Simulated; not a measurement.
The reference is GaSb in the zinc blende structure (space group F-43m, No. 216; a = 6.132 Å).

The other end (x = 1) is ZnSb in the zinc blende structure (space group F-43m, No. 216; a hypothetical phase, not in the database extracts checked): 27.61 Å³/atom, gap zero; this end may not be an ambient phase.

Computed with r2SCAN (PAW; 500 eV plane waves; no spin-orbit coupling).

Before the change:

| Property | Result |
|---|---|
| Volume per atom | 28.83 Å³ |

It is then changed as follows: Zn replaces 25.0 % of the Ga, ordered in a cell of 8 atoms (starting symmetry I-42m) and fully relaxed.

Starting cell:

```
ZnGa3Sb4
1.0
    0.00000    -6.11070     0.00000
    0.00000     0.00000    -6.11070
    6.11070     3.05535     3.05535
Sb Zn Ga
4 1 3
Direct
  0.62500   0.62500   0.75000
  0.12500   0.12500   0.75000
  0.37500   0.87500   0.25000
  0.87500   0.37500   0.25000
  0.00000   0.00000   0.00000
  0.50000   0.50000   0.00000
  0.75000   0.25000   0.50000
  0.25000   0.75000   0.50000
```

### Question
Predict the new volume per atom.

### Answer
The volume per atom shrinks by 0.35 Å³ (28.83 Å³ → 28.48 Å³).

These are small ordered cells, not random alloys; other orderings at the same x differ. Spin-orbit coupling, missing from the scalar runs, can matter with Sb. No phonon test of stability was made. The final runs are not spin-polarised. An odd electron count without spin: ZnGa3Sb4 and ZnSb.
